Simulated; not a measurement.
Start from ZnCu2SnS4 (space group I-4, No. 82; a = 5.468 Å, c = 10.935 Å).

(Cell as relaxed with PBE.)

Levels (PAW): PBE (420 eV, no SOC); r2SCAN (500 eV, without spin-orbit coupling).

Each level relaxes its own structure.

```json
[
 {"quantity": "volume per atom", "PBE": "20.44 Å³", "r2SCAN": "?"},
 {"quantity": "lattice parameter a", "PBE": "5.468 Å", "r2SCAN": "?"},
 {"quantity": "lattice parameter c", "PBE": "10.935 Å", "r2SCAN": "?"},
 {"quantity": "band gap", "PBE": "zero", "r2SCAN": "?"}
]
```

**Question.** What does r2SCAN give?

**Answer.** 
- volume per atom, r2SCAN: 19.83 Å³
- lattice parameter a, r2SCAN: 5.414 Å
- lattice parameter c, r2SCAN: 10.822 Å
- band gap, r2SCAN: 0.47 eV

PBE's volume per atom lies 0.61 Å³ above r2SCAN's (3.1 %); PBE's lattice parameter a lies 0.054 Å above r2SCAN's (1.0 %); PBE's lattice parameter c lies 0.113 Å above r2SCAN's (1.0 %); they disagree on the band gap. Neither level is exact; r2SCAN is the comparison here, not a measurement.

Stability against distortions was not tested. All final runs are without spin polarisation. Gaps under 0.05 eV, about the width of the smearing, are given as zero. A zero or small gap of ZnCu2SnS4 can be the functional's error rather than a property of the material.
